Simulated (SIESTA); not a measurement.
**A self-consistent single point of PdIn (P1, 2 atoms in the cell) with SIESTA**

Level of theory: GGA revPBE, numerical atomic orbitals TZP, PseudoDojo PBE standard norm-conserving potentials (rewritten from UPF to PSML) in SIESTA.

Input:

```
# files in the folder: In.psml Pd.psml (PseudoDojo PBE standard)
SystemName  PdIn
SystemLabel siesta

NumberOfAtoms                2
NumberOfSpecies              2
%block ChemicalSpeciesLabel
  1 49 In
  2 46 Pd
%endblock ChemicalSpeciesLabel
LatticeConstant              1.0 Ang
%block LatticeVectors
     3.250000000    0.000000000    0.000000000
     0.000000000    3.250000000    0.000000000
     0.000000000    0.000000000    3.250000000
%endblock LatticeVectors
AtomicCoordinatesFormat      Ang
%block AtomicCoordinatesAndAtomicSpecies
     1.608594000    1.629871750    1.603875000  1
     0.016406000   -0.004871750    0.021125000  2
%endblock AtomicCoordinatesAndAtomicSpecies

XC.functional                GGA
XC.authors                   revPBE
PAO.BasisSize                TZP
PAO.EnergyShift              0.005 Ry
MeshCutoff                   300 Ry
%block kgrid.MonkhorstPack
   10   0   0  0.0
    0  10   0  0.0
    0   0  10  0.0
%endblock kgrid.MonkhorstPack
OccupationFunction           FD
ElectronicTemperature        1160.45 K

MaxSCFIterations             150
SCF.Mixer.Method             Broyden
SCF.Mixer.Weight             0.1
SCF.Mixer.History            6
SCF.DM.Tolerance             1.0E-04
Diag.ParallelOverK           true
WriteForces                  true
```

Output, abridged:

```
reinit: Reading from file input.fdf

reinit: System Name: PdIn
reinit: System Label: siesta

coor:   Atomic-coordinates input format  =     Cartesian coordinates
coor:                                          (in Angstroms)

siesta: Atomic coordinates (Bohr) and species
siesta:      3.03980   3.08001   3.03088  1        1
siesta:      0.03100  -0.00921   0.03992  2        2

siesta: System type = bulk

initatomlists: Number of atoms, orbitals, and projectors:      2    47    36

siesta: ******************** Simulation parameters ****************************
redata: Spin configuration                          = none
redata: Time-Reversal Symmetry                      = T
redata: Number of Atomic Species                    =        2
redata: Mesh Cutoff                                 =   300.0000 Ry
redata: Net charge of the system                    =     0.0000 |e|
redata: Min. number of SCF Iter                     =        0
redata: Max. number of SCF Iter                     =      150
redata: SCF convergence failure will abort job
redata: SCF mix quantity                            = Hamiltonian
redata: Mix DM or H after convergence               =   F
redata: Recompute H after scf cycle                 =   F
redata: Mix DM in first SCF step                    =   T
redata: No kicks to SCF
redata: DM Mixing Weight for Kicks                  =     0.5000
redata: Require Harris convergence for SCF          =   F
redata: Harris energy tolerance for SCF             =     0.000100 eV
redata: Require DM convergence for SCF              =   T
redata: DM tolerance for SCF                        =     0.000100
redata: Require EDM convergence for SCF             =   F
redata: EDM tolerance for SCF                       =     0.001000 eV
redata: Require H convergence for SCF               =   T
redata: Hamiltonian tolerance for SCF               =     0.001000 eV
redata: Require (free) Energy convergence for SCF   =   F
redata: (free) Energy tolerance for SCF             =     0.000100 eV
redata: Using DFT-D3 dispersion                     =   F
redata: Using Saved Data (generic)                  =   F
redata: Method of Calculation                       = Diagonalization
redata: Electronic Temperature                      =  1160.4500 K
redata: Number of TDED substeps                     =        3
redata: Dynamics option                             = Single-point calculation
redata: Save all siesta data in one NC              =   F
redata: ***********************************************************************

%block SCF.Mixers
  Broyden
%endblock SCF.Mixers

%block SCF.Mixer.Broyden
  # Mixing method
  method broyden

  # Mixing options
  weight 0.1000
  weight.linear 0.1000
  weight.prime 0.1000
  history 6
%endblock SCF.Mixer.Broyden

DM_history_depth set to one: no extrapolation allowed by default for geometry relaxation
Size of DM history Fstack: 1
Total number of electrons:    31.000000
Total ionic charge:    31.000000

* ProcessorY, Blocksize:    1  48

* Orbital distribution balance (max,min):    47    47

k-point displ. along   1 input, could be:     0.00    0.50
k-point displ. along   2 input, could be:     0.00    0.50
k-point displ. along   3 input, could be:     0.00    0.50
 Kpoints in:          600 . Kpoints trimmed:          560

siesta: k-grid: Number of k-points = 560
siesta: k-points from Monkhorst-Pack grid
siesta: k-cutoff (effective) =    16.250 Ang
siesta: k-point supercell and displacements
siesta: k-grid:    10     0     0      0.000
siesta: k-grid:     0    10     0      0.000
siesta: k-grid:     0     0    10      0.000

diag: Algorithm                                     = D&C
diag: Parallel over k                               =   F
diag: Use parallel 2D distribution                  =   F
diag: Parallel block-size                           = 48
diag: Parallel distribution                         =     1 x     1
diag: Used triangular part                          = Lower
diag: Absolute tolerance                            =  0.100E-15
diag: Orthogonalization factor                      =  0.100E-05
diag: Memory factor                                 =  1.0000

superc: Internal auxiliary supercell:     7 x     7 x     7  =     343
superc: Number of atoms, orbitals, and projectors:    686  16121  12348

                        Single-point calculation

superc: Internal auxiliary supercell:     7 x     7 x     7  =     343
superc: Number of atoms, orbitals, and projectors:    686  16121  12348

outcell: Unit cell vectors (Ang):
        3.250000    0.000000    0.000000
        0.000000    3.250000    0.000000
        0.000000    0.000000    3.250000

outcell: Cell vector modules (Ang)   :    3.250000    3.250000    3.250000
outcell: Cell angles (23,13,12) (deg):     90.0000     90.0000     90.0000
outcell: Cell volume (Ang**3)        :     34.3281
new_DM -- step:     1
Initializing Density Matrix...

Attempting to read DM from file... Failed...
DM filled with atomic data:

InitMesh: MESH = 36 x 36 x 36 = 46656
InitMesh: Mesh cutoff (required, used) =   300.000   339.110 Ry

stepf: Fermi-Dirac step function

        iscf     Eharris(eV)        E_KS(eV)     FreeEng(eV)     dDmax    Ef(eV) dHmax(eV)
   scf:    1    -5481.658296    -5495.213211    -5495.234284  1.234489 -5.056867  5.095265
   scf:    2    -5496.363094    -5495.829384    -5495.851042  0.184278 -4.960534  3.881664
   scf:    3    -5496.545213    -5496.362090    -5496.385441  0.324449 -4.757845  1.360305
   scf:    4    -5496.311901    -5496.367316    -5496.389854  0.121768 -4.957232  1.205155
   scf:    5    -5496.427264    -5496.412866    -5496.436219  0.060701 -4.890916  0.046851
   scf:    6    -5496.410436    -5496.411872    -5496.435146  0.007578 -4.912310  0.207453
   scf:    7    -5496.413054    -5496.412927    -5496.436346  0.009727 -4.898299  0.008996
   scf:    8    -5496.412939    -5496.412933    -5496.436348  0.000292 -4.898728  0.003021
   scf:    9    -5496.412939    -5496.412936    -5496.436348  0.000180 -4.899045  0.000612
   scf:   10    -5496.412936    -5496.412936    -5496.436348  0.000014 -4.899038  0.000427

SCF Convergence by DM+H criterion
max |DM_out - DM_in|         :     0.0000137468
max |H_out - H_in|      (eV) :     0.0004270206
SCF cycle converged after 10 iterations

Using DM_out to compute the final energy and forces

siesta: E_KS(eV) =            -5496.4129

siesta: E_KS - E_eggbox =     -5496.4129

siesta: Atomic forces (eV/Ang):
     1    0.173772   -0.052079    0.223617
     2   -0.174864    0.052065   -0.224418
   Tot   -0.001092   -0.000014   -0.000801
   Max    0.224418
   Res    0.166616    sqrt( Sum f_i^2 / 3N )
   Max    0.224418    constrained

Stress tensor Voigt[x,y,z,yz,xz,xy] (kbar):      -81.34      -82.18      -80.69        0.41       -1.45        0.28
(Free)E + p*V (eV/cell)    -5494.6922
Target enthalpy (eV/cell)    -5496.4363

siesta: Program's energy decomposition (eV):
siesta: Ebs     =      -825.643678
siesta: Eions   =      7165.721258
siesta: Ena     =       774.667191
siesta: Ekin    =      2378.962396
siesta: Enl     =      -368.610302
siesta: Eso     =         0.000000
siesta: Edftu   =         0.000000
siesta: DEna    =         8.656374
siesta: DUscf   =         0.448969
siesta: DUext   =         0.000000
siesta: Ex      =     -1058.716875
siesta: Ec      =       -66.099431
siesta: Exc     =     -1124.816307
siesta: Eharris =     -5496.412936
siesta: Etot    =     -5496.412936
siesta: FreeEng =     -5496.436348

siesta: Atomic forces (eV/Ang):
siesta:      1    0.173772   -0.052079    0.223617
siesta:      2   -0.174864    0.052065   -0.224418
siesta: ----------------------------------------
siesta:    Tot   -0.001092   -0.000014   -0.000801

siesta: Stress tensor (static) (eV/Ang**3):
siesta:    -0.050771    0.000174   -0.000904
siesta:     0.000174   -0.051292    0.000258
siesta:    -0.000904    0.000258   -0.050361

siesta: Cell volume =         34.328125 Ang**3

siesta: Pressure (static):
siesta:                Solid            Molecule  Units
siesta:           0.00055337          0.00049552  Ry/Bohr**3
siesta:           0.05080785          0.04549650  eV/Ang**3
siesta:          81.40315086         72.89343297  kBar
```

The run converged in 10 iterations.

The starting cell has typed, rounded lattice constants, without a prior relaxation at this level. Its atoms were displaced at random from the sites of space group no. 221. Spin polarisation is off. Values carry the incompleteness of an atom-centred basis. With a pressure of about 8 GPa the cell is away from its equilibrium volume at this level.

Cost on one core of a shared machine: roughly 2 min.
